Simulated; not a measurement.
# Evanescent states of SnS2 (P-3m1, CdI2 type, 3 atoms a cell, 22.6 Å³ an atom) along the normal of (110)

The numbers are results of PBEsol (plane waves, PAW), not measurements.

The gap is the functional's own. No spin-orbit coupling.

Energies count from the valence-band top; κ is the least over a 6×6 mesh across the current.

```json
[
 {"E (eV)": "0.04", "κ (1/Å)": "0.118", "where": "off Γ"},
 {"E (eV)": "0.10", "κ (1/Å)": "0.131", "where": "off Γ"},
 {"E (eV)": "0.17", "κ (1/Å)": "0.142", "where": "off Γ"},
 {"E (eV)": "0.24", "κ (1/Å)": "0.149", "where": "off Γ"},
 {"E (eV)": "0.32", "κ (1/Å)": "?", "where": "off Γ"},
 {"E (eV)": "0.39", "κ (1/Å)": "?", "where": "Γ"},
 {"E (eV)": "0.46", "κ (1/Å)": "?", "where": "Γ"},
 {"E (eV)": "0.53", "κ (1/Å)": "?", "where": "Γ"},
 {"E (eV)": "0.59", "κ (1/Å)": "?", "where": "Γ"},
 {"E (eV)": "0.67", "κ (1/Å)": "?", "where": "Γ"},
 {"E (eV)": "0.73", "κ (1/Å)": "?", "where": "Γ"},
 {"E (eV)": "0.81", "κ (1/Å)": "?", "where": "off Γ"},
 {"E (eV)": "0.88", "κ (1/Å)": "0.124", "where": "off Γ"},
 {"E (eV)": "0.94", "κ (1/Å)": "0.108", "where": "off Γ"},
 {"E (eV)": "1.01", "κ (1/Å)": "0.089", "where": "off Γ"},
 {"E (eV)": "1.08", "κ (1/Å)": "0.063", "where": "off Γ"}
]
```

Some entries are withheld; supply them.


- 0.32, κ (1/Å): 0.156
- 0.39, κ (1/Å): 0.156
- 0.46, κ (1/Å): 0.155
- 0.53, κ (1/Å): 0.154
- 0.59, κ (1/Å): 0.152
- 0.67, κ (1/Å): 0.150
- 0.73, κ (1/Å): 0.147
- 0.81, κ (1/Å): 0.137
